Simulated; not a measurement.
In2HgTe4, response to strain

The reference is In2HgTe4 (space group I-4, No. 82; a = 6.231 Å, c = 12.405 Å). Axes: x, y, z lie along a, b, c of the conventional cell.

Strains are applied to the cell and any free atomic positions relax.

All numbers come from PBEsol (PAW; 420 eV plane waves; spin-orbit coupling left out).

Notes on the quantities. energy relative to the base: free energy F.

| case | energy relative to the base | shortest interatomic distance | band gap | electron mass | largest internal atomic displacement |
|---|---|---|---|---|---|
| base | 0 meV/atom | 2.805 Å | 0.50 eV | 0.096 mₑ along c, 0.047 mₑ across (at Γ) | – |
| tensor shear ε_xz = +0.80 % | +0.6 meV/atom | 2.802 Å | 0.49 eV | 0.097 mₑ along z, 0.047 mₑ across (at Γ) | 0.017 Å |
| tensor shear ε_xz = +1.20 % | +1.2 meV/atom | 2.801 Å | 0.47 eV | 0.097 mₑ along z, 0.047 mₑ across (at Γ) | 0.026 Å |
| tensor shear ε_xz = +0.40 % | +0.1 meV/atom | 2.804 Å | 0.49 eV | 0.096 mₑ along z, 0.047 mₑ across (at Γ) | – |
| tensor shear ε_xz = +1.60 % | +2.2 meV/atom | 2.800 Å | 0.46 eV | 0.097 mₑ along z, 0.047 mₑ across (at Γ) | 0.035 Å |

With Hg and Te present, leaving out spin-orbit coupling can change the band edges. Effective masses come from finite differences of ±0.01 Å⁻¹. Whether these cells are dynamically stable was not tested.
